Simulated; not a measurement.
System: cubic perovskite RbZnF₃. Method: rVV10 (PAW).

Settings: plane-wave cutoff 520 eV, 8×8×8 k mesh, Fermi–Dirac smearing 0.01 eV, scalar-relativistic PAW data made under PBE.

Response to compression and expansion:

```
V (Å³/atom)  P (GPa)  direct gap at Γ (eV)  smallest gap on the k mesh (eV)
-----------  -------  --------------------  -------------------------------
13.490          5.54                 5.355                            3.748
13.777          3.48                 5.180                            3.677
14.064          1.64                 5.011                            3.609
14.351          0.00                 4.850                            3.543
14.638         -1.46                 4.696                            3.480
14.925         -2.76                 4.548                            3.418
15.212         -3.92                 4.406                            3.358
```

The fundamental gap (3.54 eV at the equilibrium volume, with added k points) lies elsewhere than Γ–Γ.

Spin–orbit coupling is not included.
